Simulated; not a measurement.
Consider a 54-atom cell of (Ga,In)P started in the zinc blende structure, site fractions Ga 0.111, In 0.889, short-range order 0.00 among the nearest mixed sites of the first mixed sublattice (0 is random, a negative value favours unlike neighbours), space group P1 at the end. Its start:

```
CELL_PARAMETERS angstrom
      0.00005     8.85542     8.85559
      8.85541     0.00005     8.85559
      8.85546     8.85547     0.00000
ATOMIC_POSITIONS crystal
  In 0.00171 0.99370 0.00213
  In 0.00289 0.99664 0.33692
  In 0.00203 0.00206 0.66164
  In 0.00173 0.33513 0.00222
  Ga 0.00085 0.33612 0.33484
  In 0.99702 0.34018 0.65764
  In 0.00223 0.66349 0.00558
  Ga 0.99653 0.66320 0.33680
  In 0.99683 0.66890 0.66203
  In 0.33292 0.99959 0.00041
  In 0.32772 0.00200 0.33615
  In 0.33533 0.99438 0.66747
  In 0.32791 0.33552 0.00258
  In 0.32229 0.33732 0.33582
  In 0.33265 0.33441 0.66621
  In 0.32997 0.66955 0.99688
  In 0.32703 0.66838 0.33579
  In 0.33539 0.66870 0.66760
  In 0.66774 0.99932 0.00006
  In 0.67066 0.98896 0.33790
  In 0.66885 0.99457 0.66733
  In 0.66806 0.33622 0.99373
  In 0.66956 0.33473 0.33532
  In 0.67104 0.33771 0.66229
  In 0.66846 0.66839 0.99426
  In 0.67352 0.66369 0.33849
  Ga 0.66946 0.66752 0.66152
  P  0.08217 0.08295 0.08494
  P  0.07725 0.09974 0.41079
  P  0.08284 0.08602 0.74906
  P  0.07798 0.41269 0.09874
  P  0.07195 0.42763 0.40750
  P  0.08058 0.41707 0.74972
  P  0.07890 0.74281 0.10036
  P  0.07614 0.74556 0.41127
  P  0.08233 0.74899 0.75101
  P  0.41550 0.08392 0.08436
  P  0.41746 0.08413 0.41587
  P  0.41726 0.08217 0.74955
  P  0.41521 0.41810 0.08380
  P  0.41643 0.41650 0.41502
  P  0.41852 0.41666 0.75054
  P  0.41628 0.74884 0.08327
  P  0.41936 0.74950 0.41541
  P  0.43307 0.74392 0.74556
  P  0.74983 0.08310 0.08538
  P  0.75143 0.08188 0.41622
  P  0.74999 0.08518 0.74762
  P  0.75029 0.41696 0.08304
  P  0.76502 0.41308 0.41254
  P  0.74642 0.43168 0.74269
  P  0.75041 0.74725 0.08595
  P  0.76097 0.73862 0.42625
  P  0.74602 0.74465 0.74393
```

The mixing enthalpy is taken against the end members in the zinc blende type, relaxed in the same cell and mesh.

Computed with PBE (plane waves to 420 eV, PAW). No spin–orbit coupling; PBE gaps are too small against experiment. Its k-point mesh 2×2×2 shifted by 0.5, 0.5, 0.5, Fermi–Dirac width 0.01 eV.

```tsv
end member	weight	volume per atom (Å³)	PBE gap (eV)
GaP	0.111	20.88	1.53
InP	0.889	26.46	0.44
```

**Question.** Predict the alloy's volume, bond lengths, mixing enthalpy and gap.

**Answer.** 
- volume per atom: 25.79 Å³
- In–P bonds (within 1.22 times the sum of covalent radii): 2.575 Å on average, from 2.557 to 2.607 (96)
- Ga–P bonds (within 1.22 times the sum of covalent radii): 2.438 Å on average, from 2.420 to 2.452 (12)
- mixing enthalpy per site of the mixed sublattice: 19 meV
- departure of the mean lattice parameter from Vegard's line: under 0.15 %, inside the noise of the relaxations
- PBE gap over the mesh and listed points off it: 0.48 eV
